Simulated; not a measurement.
A structure of (Mg,Cd)S alloy cell CdMgS2 (rock salt start) off equilibrium:

```yaml
crystal:
  lattice:
    - [0.00000, 5.37862, 5.37862]
    - [5.37862, 0.00000, 5.37862]
    - [5.37862, 5.37862, 0.00000]
  atoms:
    - { symbol: Mg, position: [0.00000, 0.00000, 0.00000] }
    - { symbol: Cd, position: [0.00000, 0.00000, 0.50000] }
    - { symbol: Mg, position: [0.00000, 0.50000, 0.00000] }
    - { symbol: Mg, position: [0.00000, 0.50000, 0.50000] }
    - { symbol: Cd, position: [0.50000, 0.00000, 0.00000] }
    - { symbol: Cd, position: [0.50000, 0.00000, 0.50000] }
    - { symbol: Mg, position: [0.50000, 0.50000, 0.00000] }
    - { symbol: Cd, position: [0.50000, 0.50000, 0.50000] }
    - { symbol: S, position: [0.24474, 0.26578, 0.24474] }
    - { symbol: S, position: [0.23422, 0.25526, 0.75526] }
    - { symbol: S, position: [0.24474, 0.74474, 0.24474] }
    - { symbol: S, position: [0.24474, 0.74474, 0.76578] }
    - { symbol: S, position: [0.75526, 0.25526, 0.23422] }
    - { symbol: S, position: [0.75526, 0.25526, 0.75526] }
    - { symbol: S, position: [0.76578, 0.74474, 0.24474] }
    - { symbol: S, position: [0.75526, 0.73422, 0.75526] }
```

All values below come from PBE (plane waves to 420 eV, PAW). Scalar-relativistic, without spin–orbit coupling. Its k-point mesh 4×4×4, Fermi–Dirac width 0.01 eV.

Problem. What forces act on the atoms (eV/Å, in the order given), and what is the pressure?

Solution. 
| atom | Fx | Fy | Fz |
|---|---|---|---|
| Mg1 | 0.000 | 0.000 | 0.000 |
| Cd2 | 0.000 | 0.000 | 0.000 |
| Mg3 | 0.000 | 0.000 | 0.000 |
| Mg4 | 0.000 | 0.000 | 0.000 |
| Cd5 | 0.000 | 0.000 | 0.000 |
| Cd6 | 0.000 | 0.000 | 0.000 |
| Mg7 | 0.000 | 0.000 | 0.000 |
| Cd8 | 0.000 | 0.000 | 0.000 |
| S9 | -0.093 | 0.093 | -0.093 |
| S10 | -0.093 | 0.093 | 0.093 |
| S11 | 0.093 | 0.093 | 0.093 |
| S12 | -0.093 | -0.093 | 0.093 |
| S13 | 0.093 | 0.093 | -0.093 |
| S14 | -0.093 | -0.093 | -0.093 |
| S15 | 0.093 | -0.093 | -0.093 |
| S16 | 0.093 | -0.093 | 0.093 |

Pressure: -0.34 GPa.
